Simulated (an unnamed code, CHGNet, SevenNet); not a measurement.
**YOF (R-3m, No. 166, 6 atoms in the primitive cell; a and c are those of the larger hexagonal cell; start mp-3637): properties by level of theory**

```
level (code)     lattice constant a (Å)  c axis length (Å)
---------------  ----------------------  -----------------
CHGNet 0.3.0                      3.829             19.186
SevenNet-l3i5                     3.834             19.175
PBE (unnamed code)                      3.820             19.110
PBEsol (unnamed code)                   3.774             18.818
```

Caveats: the relaxation could not lower the start's symmetry, so the cell can be a saddle point above a distorted one. The unnamed code's density-functional and Hartree–Fock values are scalar-relativistic unless marked +SOC, with PAW data made under PBE.

Static lattice: no zero-point or thermal effects.

A start named mp-… is a Materials Project structure, which need not be a measured phase.

The unnamed code is a first-principles code.
